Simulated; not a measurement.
# How a calculation on Sc2MnB2Rh5 (P1, 20 atoms in the cell) responds to its settings

```xyz
20
Lattice="9.3710 0.0000 0.0000 0.0000 9.3710 0.0000 0.0000 0.0000 3.0590" Properties=species:S:1:pos:R:3 pbc="T T T"
Mn    -0.0044     0.0545    -0.0291
Mn     4.7190     4.6634    -0.0098
Rh     2.0998     0.6047     1.4681
Rh     8.6444     1.9995     1.5478
Rh     7.3746     8.6508     1.5468
Rh     0.6386     7.3547     1.5307
Rh     6.7294     4.0402     1.5854
Rh     3.9988     2.5760     1.5704
Rh     2.6000     5.3606     1.5372
Rh     5.3460     6.7646     1.5234
Sc     3.0170     7.7224     0.0283
Sc     1.7120     3.0542     0.0024
Sc     6.3197     1.6753    -0.0308
Sc     7.6985     6.3426    -0.0153
B      1.1331     5.8547    -0.0195
B      3.5199     1.1737     0.0042
B      8.2024     3.5109    -0.0384
B      5.8640     8.2729     0.0244
Rh     0.0407     4.6554     1.5618
Rh     4.6855     0.0078     1.5069
```
Moments meant for the start (each program seeds them in its own way; μB, in the order of the atoms Mn Mn Rh Rh Rh Rh Rh Rh Rh Rh Sc Sc Sc Sc B B B B Rh Rh): 4.0 4.0 0.0 0.0 0.0 0.0 0.0 0.0 0.0 0.0 0.0 0.0 0.0 0.0 0.0 0.0 0.0 0.0 0.0 0.0.

Base run A: the program with PBEsol, default PAW files made with PBE, self-consistent single point.

Its settings: basis.ecutwfc = 420 eV; kpoints.mp_grid.grid = 2 2 5; hamiltonian.xc = pbesol; hamiltonian.pseudopotentials = {kind: paw} (the program's default PAW files); magnetization.spin_polarized = true; scf.occupations.method = cold; scf.occupations.width = 0.1 eV.

The starting cell comes from a database of published, mostly measured structures (it also holds non-ambient and calculated ones), without a prior relaxation at this level. Its atoms were displaced at random from the sites of space group no. 127. The magnetic order is the one reached from the typed start; others were not searched systematically. Run I ended in another magnetic state than the other runs, without a net moment, so its differences from them mix this change of state with the effects of lattice and cutoff. In the base run, with a pressure of about -6 GPa the cell is away from its equilibrium volume at this level. In the base run, forces exceed 1 eV/Å. The program's pressure includes its estimate of the finite-basis (Pulay) stress. Without a gap this mesh is coarse (it stands for a supercell whose shortest vector is 15 Å).

ΔF is the free energy per atom less that of run A. 

The first pressure column holds the program's estimate of the finite-basis (Pulay) stress, which hides part of the cutoff error; the other is without it.

In some runs the Pulay estimate is large (up to 90 GPa), a sign of a cutoff far from converged.

Runs:
- B: lattice scaled by 0.97
- C: lattice scaled by 0.97; basis.ecutwfc: 420 eV → 250 eV
- D: lattice scaled by 0.985
- E: lattice scaled by 0.985; basis.ecutwfc: 420 eV → 250 eV
- F: lattice scaled by 1.015
- G: lattice scaled by 1.015; basis.ecutwfc: 420 eV → 250 eV
- H: lattice scaled by 1.03
- I: lattice scaled by 1.03; basis.ecutwfc: 420 eV → 250 eV
- J: basis.ecutwfc: 420 eV → 250 eV

| run | ΔF (meV/atom) | pressure (GPa) | largest force (eV/Å) | size of the net moment (μB/atom) | pressure at a fixed set of plane waves (GPa) |
|---|---|---|---|---|---|
| A | 0.00 | -6.23 | 1.109 | 0.42 | -6.32 |
| B | 26.7 | 15.31 | 2.310 | 0.42 | 15.20 |
| C | 1075.0 | 17.21 | 2.296 | 0.42 | -73.03 |
| D | -6.1 | 3.36 | 1.670 | 0.42 | 3.26 |
| E | 1041.1 | 5.76 | 1.695 | 0.42 | -81.12 |
| F | 39.1 | -13.86 | 1.009 | 0.42 | -13.94 |
| G | 1078.6 | -12.88 | 0.992 | 0.42 | -91.01 |
| H | 106.1 | -19.84 | 1.141 | 0.42 | -19.92 |
| I | 1111.5 | -19.87 | 1.159 | 0.00 | -91.74 |
| J | 1034.8 | -4.86 | 1.175 | 0.42 | -86.38 |

Run F against A: The free energy goes up by 39.1 meV/atom, the pressure goes from -6.23 to -13.86 GPa, the largest force goes from 1.109 to 1.009 eV/Å and the size of the net moment stays at 0.42 μB/atom.

Run C against A: The free energy goes up by 1.08 eV/atom, the pressure goes from -6.23 to 17.21 GPa, the largest force goes from 1.109 to 2.296 eV/Å and the size of the net moment stays at 0.42 μB/atom.

Run D against A: The free energy drops by 6.1 meV/atom, the pressure goes from -6.23 to 3.36 GPa, the largest force goes from 1.109 to 1.670 eV/Å and the size of the net moment stays at 0.42 μB/atom.

Keys are those of the program.
